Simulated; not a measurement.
Start from Mg₂Sn (space group Fm-3m, No. 225; a = 6.816 Å). Axes: x, y, z lie along the cube axes.

Method: PBE, scalar-relativistic without spin-orbit coupling.

For the base:

| Quantity | Result |
|---|---|
| Band gap | zero |
| Pressure | 0.0 GPa |
| Shortest interatomic distance | 2.951 Å |

The change: uniaxial strain ε_xx = −2.52 %, all other strain components held at zero; the atoms relax in the strained cell.

Q: How does this affect the band gap?

A: The band gap stays zero.

Q: Estimate the effect on the energy relative to the base.

A: The energy grows by 3.8 meV/atom.

Q: What happens to the pressure?

A: The pressure (mean of the normal stresses, compression positive) goes from zero to 1.1 GPa.

Q: Predict the new shortest interatomic distance.

A: The shortest interatomic distance falls by 0.0246 Å to 2.927 Å.

Stability against distortions was not tested.
